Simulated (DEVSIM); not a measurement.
Device: Schottky contact on p-type In0.49Ga0.51P, at 250 K.

| layer (left to right) | material | thickness (μm) | Na (cm⁻³) | τn (s) | τp (s) |
|---|---|---|---|---|---|
| 1 | In0.49Ga0.51P | 4.70 | 7.5e15 | 4.6e-8 | 4.6e-8 |

Left contact: Schottky, work function 4.84 eV, emission velocity 7.2e6 cm/s. Right contact: ohmic. Voltage is applied to the left contact. Recombination: SRH at mid-gap, radiative, Auger. Mobility is constant in doping.

Constants are typed, rounded textbook-type inputs, not results; the design itself was drawn at random and stands for no fabricated device. Values at 300 K; Nc and Nv go as T^1.5, mobilities as T to minus their exponent, the gap by Varshni's rule with the affinity fixed.

| parameter | In0.49Ga0.51P |
|---|---|
| gap (eV) | 1.89 |
| affinity (eV) | 4 |
| permittivity | 11.8 |
| Nc (cm⁻³) | 9e17 |
| Nv (cm⁻³) | 1.3e19 |
| μn (cm²/Vs) | 1500 |
| μp (cm²/Vs) | 80 |
| T exponent of μn | 1.66 |
| T exponent of μp | 2 |
| B (cm³/s) | 1e-10 |
| Cn (cm⁶/s) | 3e-30 |
| Cp (cm⁶/s) | 3e-30 |
| Varshni α (eV/K) | 0.0005 |
| Varshni β (K) | 250 |

Model (solved in DEVSIM): 1D drift-diffusion, Boltzmann statistics, complete ionisation; no tunnelling, impact ionisation, image-force lowering or self-heating. Metal contacts follow the ideal Schottky-Mott rule: no Fermi-level pinning, no interface dipoles.

The metal work function was swept, all else fixed.

| metal work function (eV) | dark forward voltage at 100 A/cm² (V) | dark forward voltage at 1 A/cm² (V) | largest field in the device at zero bias (V/cm) | potential step across the device at zero bias (V) |
|---|---|---|---|---|
| 4.64 | 1.405 | 0.958 | 50000 | 1.115 |
| 4.69 | 1.355 | 0.908 | 49000 | 1.065 |
| 4.74 | 1.305 | 0.858 | 48000 | 1.015 |
| 4.79 | 1.255 | 0.808 | 47000 | 0.965 |
| 4.84 | 1.205 | 0.758 | 45000 | 0.915 |
| 4.89 | 1.155 | 0.708 | 44000 | 0.865 |
| 4.94 | 1.105 | 0.658 | 43000 | 0.815 |
| 4.99 | 1.055 | 0.608 | 41000 | 0.765 |

From the first row to the last the dark forward voltage at 100 A/cm² goes from 1.405 to 1.055. From the first row to the last the dark forward voltage at 1 A/cm² goes from 0.958 to 0.608.
